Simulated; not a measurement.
```
CELL_PARAMETERS angstrom
      3.22199     0.00000     0.00000
      0.00000     3.22199     0.00000
      0.00000     0.00000    27.30033
ATOMIC_POSITIONS crystal
  Sc 0.00000 0.00000 0.00150
  N  0.50000 0.50000 0.99872
  Sc 0.50000 0.50000 0.08297
  N  0.00000 0.00000 0.08151
  Sc 0.00000 0.00000 0.16448
  N  0.50000 0.50000 0.16400
  Sc 0.50000 0.50000 0.24597
  N  0.00000 0.00000 0.24645
  Sc 0.00000 0.00000 0.32748
  N  0.50000 0.50000 0.32894
  Sc 0.50000 0.50000 0.40895
  N  0.00000 0.00000 0.41173
  Zr 0.00000 0.00000 0.49309
  N  0.50000 0.50000 0.49330
  Zr 0.50000 0.50000 0.57872
  N  0.00000 0.00000 0.57822
  Zr 0.00000 0.00000 0.66263
  N  0.50000 0.50000 0.66329
  Zr 0.50000 0.50000 0.74782
  N  0.00000 0.00000 0.74716
  Zr 0.00000 0.00000 0.83173
  N  0.50000 0.50000 0.83223
  Zr 0.50000 0.50000 0.91735
  N  0.00000 0.00000 0.91715
```

These are PBE (plane waves to 420 eV, PAW) values and carry that method's errors. No spin–orbit coupling. Its k-point mesh 12×12×2, Fermi–Dirac width 0.05 eV.

Question: This cell holds two materials in layers. Name them, and say how far the bulk of the one with the heavier metal is strained when held on this lattice, in plane and along the normal.

Answer: A (001) superlattice of 6 layers of ScN and 6 of ZrN (both in the rock salt type), in-plane lattice that of ScN strained by +1 %; the cell holds Sc6N12Zr6.
| Item | Value |
|---|---|
| strain of bulk ZrN held on this lattice, in plane and along the normal | -0.84 %, then +0.42 % |
| band offsets | none between two gaps, since ZrN is a metal |
